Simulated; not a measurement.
System: CsCl-type KF (model structure). Method: PBEsol (PAW).

Run with plane-wave cutoff 500 eV, 10×10×10 k mesh, gaussian smearing 0.02 eV, scalar-relativistic PAW data made under PBE.

Cell (relaxed at this level):

```yaml
crystal:
  lattice:
    - [3.17600, 0.00000, 0.00000]
    - [0.00000, 3.17600, 0.00000]
    - [0.00000, 0.00000, 3.17600]
  atoms:
    - { symbol: K, position: [0.00000, 0.00000, 0.00000] }
    - { symbol: F, position: [0.50000, 0.50000, 0.50000] }
```

Give the computed band gap.


band gap: 6.66 eV (on the SCF k mesh)

Note: the relaxation could raise the start's symmetry but not lower it, so the cell can be a saddle point.

Computed values are for the static lattice.

A model structure was made by putting elements into a prototype or built by hand; it is no filed structure, need not be a known phase, and can be a saddle point held by its symmetry.
